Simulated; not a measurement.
**CdS with two functionals, tensor shear ε_xy = −1.84 %**

The parent structure is CdS in the wurtzite structure (space group P6_3mc, No. 186; a = 4.1966 Å, c = 6.8302 Å). Axes: x lies along a and z along c of the hexagonal cell.

(Cell as relaxed with PBE.)

Levels (PAW, earlier PAW set): PBE (420 eV, scalar-relativistic without spin-orbit coupling); r2SCAN (500 eV, scalar-relativistic without spin-orbit coupling).

Each level relaxes its own structure.

| base | PBE | r2SCAN |
|---|---|---|
| volume per atom | 26.04 Å³ | 25.41 Å³ |
| lattice parameter a | 419.7 pm | 416.4 pm |
| band gap | 1.11 eV | 1.63 eV |

Perturbation: a pure shear with ε_xy = ε_yx = -0.0184, atoms relaxed at fixed cell.

```json
[
 {"quantity": "gap character", "PBE": "direct at Γ", "r2SCAN": "[?]"},
 {"quantity": "shortest interatomic distance", "PBE": "256.2 pm", "r2SCAN": "[?]"},
 {"quantity": "stress (xx, yy, zz, yz, xz, xy; compression positive)", "PBE": "(-0.03, 0.01, -0.02, 0.00, 0.00, 0.61) GPa", "r2SCAN": "[?]"},
 {"quantity": "largest internal atomic displacement", "PBE": "0.038 Å", "r2SCAN": "[?]"}
]
```

### Question
Predict the r2SCAN column.

### Answer

- gap character, r2SCAN: direct at Γ
- shortest interatomic distance, r2SCAN: 254.3 pm
- stress (xx, yy, zz, yz, xz, xy; compression positive), r2SCAN: (-0.04, 0.01, -0.04, 0.00, 0.00, 0.59) GPa
- largest internal atomic displacement, r2SCAN: 0.039 Å

PBE's shortest interatomic distance lies 1.9 pm above r2SCAN's (0.8 %); the two agree on the gap character. Neither level is exact; r2SCAN is the comparison here, not a measurement.

The cells carry an imposed strain or load. No phonon test of stability was made. Labels are those of the standard path for the cell's own space group.
